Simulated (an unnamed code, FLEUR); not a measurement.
A FLEUR input for a self-consistent single point of TaMo (Cmmm, 2 atoms in the cell) (DFT, LDA (Perdew-Zunger), all-electron FLAPW (FLEUR), scalar-relativistic valence):

Input of the input generator:

```
TaMo FLAPW
&input film=f /
0.5685059976 -0.8226791177 0.0000000000
0.5685059976 0.8226791177 0.0000000000
0.0000000000 0.0000000000 1.5751474657
5.2436970050
1.0 1.0 1.0

2
73 0.5000000000 0.5000000000 0.5000000000
42 0.0000000000 0.0000000000 0.0000000000

&comp jspins=1 /
&exco xctyp='pz' /
&kpt div1=13 div2=13 div3=8 gamma=t /
&end /
```

```xml
<?xml version="1.0" encoding="UTF-8" standalone="no"?>
<fleurInput fleurInputVersion="0.39">
   <comment>
      TaMo FLAPW                                                                                          
   </comment>
   <calculationSetup>
      <cutoffs Kmax="4.2" Gmax="14.7" GmaxXC="14.7" numbands="0"/>
      <scfLoop itmax="60" minDistance="0.00001" maxIterBroyd="40" imix="Anderson" alpha="0.05" precondParam="0.0" spinf="2.0"/>
      <coreElectrons ctail="T" frcor="F" kcrel="0" coretail_lmax="0"/>
      <xcFunctional name="pz" relativisticCorrections="F"/>
      <magnetism jspins="1"/>
      <soc l_soc="F" theta="0.0" phi="0.0" spav="F"/>
      <expertModes spex="0" secvar="F"/>
      <geometryOptimization l_f="T" forcealpha="1.0" forcemix="BFGS" epsdisp="0.00001" epsforce="0.00001"/>
      <ldaU l_linMix="F" mixParam="0.05" spinf="1.0"/>
   </calculationSetup>
   <cell>
      <bzIntegration valenceElectrons="41.0" mode="gauss" fermiSmearingEnergy="0.00999582">
         <kPointListSelection listName="default-1"/>
         <!-- k-points included here -->
         <xi:include xmlns:xi="http://www.w3.org/2001/XInclude" href="kpts.xml"> </xi:include>
      </bzIntegration>
      <!-- symmetry operations included here -->
      <xi:include xmlns:xi="http://www.w3.org/2001/XInclude" href="sym.xml"> </xi:include>
      <bulkLattice scale="1.0">
         <bravaisMatrix>
            <row-1>    2.9810731969396569    -4.3138800255595324     0.0000000000000000</row-1>
            <row-2>    2.9810731969396569     4.3138800255595324     0.0000000000000000</row-2>
            <row-3>    0.0000000000000000     0.0000000000000000     8.2595960483244291</row-3>
         </bravaisMatrix>
      </bulkLattice>
   </cell>
   <atomSpecies>
      <species name="Tantalum (Ta)" element="Ta" atomicNumber="73">
         <mtSphere radius="2.42" gridPoints="837" logIncrement="0.016"/>
         <atomicCutoffs lmax="10" lnonsphr="8"/>
         <electronConfig flipSpins="F">
            <coreConfig>(1s1/2) (2s1/2) (2p1/2) (2p3/2) (3s1/2) (3p1/2) (3p3/2) (4s1/2) (3d3/2) (3d5/2) (4p1/2) (4p3/2) (4d3/2) (4d5/2)</coreConfig>
            <valenceConfig>(5s1/2) (5p1/2) (5p3/2) (6s1/2) (4f5/2) (4f7/2) (5d3/2) (5d5/2)</valenceConfig>
            <stateOccupation state="(5d3/2)" spinUp="0.6" spinDown="0.6"/>
            <stateOccupation state="(5d5/2)" spinUp="0.9" spinDown="0.9"/>
         </electronConfig>
         <energyParameters s="6" p="6" d="5" f="5"/>
         <lo type="SCLO" l="0" n="5" eDeriv="0"/>
         <lo type="SCLO" l="1" n="5" eDeriv="0"/>
         <lo type="SCLO" l="3" n="4" eDeriv="0"/>
      </species>
      <species name="Molybdenum (Mo)" element="Mo" atomicNumber="42">
         <mtSphere radius="2.42" gridPoints="837" logIncrement="0.015"/>
         <atomicCutoffs lmax="10" lnonsphr="8"/>
         <electronConfig flipSpins="F">
            <coreConfig>(1s1/2) (2s1/2) (2p1/2) (2p3/2) (3s1/2) (3p1/2) (3p3/2) (3d3/2) (3d5/2)</coreConfig>
            <valenceConfig>(4s1/2) (4p1/2) (4p3/2) (5s1/2) (4d3/2) (4d5/2)</valenceConfig>
            <stateOccupation state="(5s1/2)" spinUp="0.5" spinDown="0.5"/>
            <stateOccupation state="(4d3/2)" spinUp="1.0" spinDown="1.0"/>
            <stateOccupation state="(4d5/2)" spinUp="1.5" spinDown="1.5"/>
         </electronConfig>
         <energyParameters s="5" p="5" d="4" f="4"/>
         <lo type="SCLO" l="0" n="4" eDeriv="0"/>
         <lo type="SCLO" l="1" n="4" eDeriv="0"/>
      </species>
   </atomSpecies>
   <atomGroups>
      <atomGroup species="Tantalum (Ta)">
         <relPos label="                   1">1.000/2.000 1.000/2.000 1.000/2.000</relPos>
         <force calculate="T" relaxXYZ="TTT"/>
      </atomGroup>
      <atomGroup species="Molybdenum (Mo)">
         <relPos label="                   2">.0000000000 .0000000000 .0000000000</relPos>
         <force calculate="T" relaxXYZ="TTT"/>
      </atomGroup>
   </atomGroups>
   <output dos="F" band="F" slice="F">
      <checks vchk="F" cdinf="F"/>
      <bandDOS minEnergy="-.5*Htr" maxEnergy="0.5*Htr" sigma="0.015" storeEVData="T"/>
      <vacuumDOS vacdos="F" integ="F" star="F" nstars="0" locx1="0.0" locy1="0.0" locx2="0.0" locy2="0.0" nstm="0" tworkf="0.0"/>
      <unfoldingBand unfoldBand="F" supercellX="1" supercellY="1" supercellZ="1"/>
      <plotting iplot="0" polar="F">
         <plot TwoD="T" vec1="  1.0  0.0  0.0" vec2="  0.0  1.0  0.0" vec3="  0.0  0.0  1.0" zero="  0.0  0.0  0.0" file="plot"/>
      </plotting>
      <chargeDensitySlicing numkpt="0" minEigenval="0.0" maxEigenval="0.0" nnne="0" pallst="F"/>
      <specialOutput eonly="F"/>
      <magneticCircularDichroism mcd="F" energyLo="-10.0" energyUp="0.0"/>
   </output>
  <!-- We include the file relax.xml here to enable relaxations (see documentation) -->
  <xi:include xmlns:xi="http://www.w3.org/2001/XInclude" href="relax.xml"> <xi:fallback/> </xi:include>
</fleurInput>
```

Question: Write the same calculation as an input for the unnamed code.

Answer: One input that does it (others would too):

Unnamed-code input:
```yaml
# TaMo
crystal:
  lattice:
    - [1.577516, -2.282807, 0.000000]
    - [1.577516, 2.282807, 0.000000]
    - [0.000000, 0.000000, 4.370790]
  atoms:
    - { symbol: Ta, position_ang: [1.577516, 0.000000, 2.185395] }
    - { symbol: Mo, position_ang: [0.000000, 0.000000, 0.000000] }
basis:
  ecutwfc: 30.9 Ry
kpoints:
  mp_grid: { grid: [13, 13, 8] }
hamiltonian:
  xc: lda
  pseudopotentials: { paw: { folder: ./paw }, kind: paw }
scf:
  occupations: { method: gaussian, width: 0.02 Ry }
output:
  forces: true
  eigenvalues: true
  stress: true
```

Basis settings and potentials, where a program has them, do not carry over. This input uses DFT, LDA (PW92), plane waves, PAW files made with PBE. LDA parametrisations can differ slightly between programs. The width in Ry is rounded to four decimals.

The starting cell comes from a database of computed structures (which also holds hypothetical and non-ambient phases and stackings), without a prior relaxation at this level. For this run, on top of that: lattice scaled by 0.98.
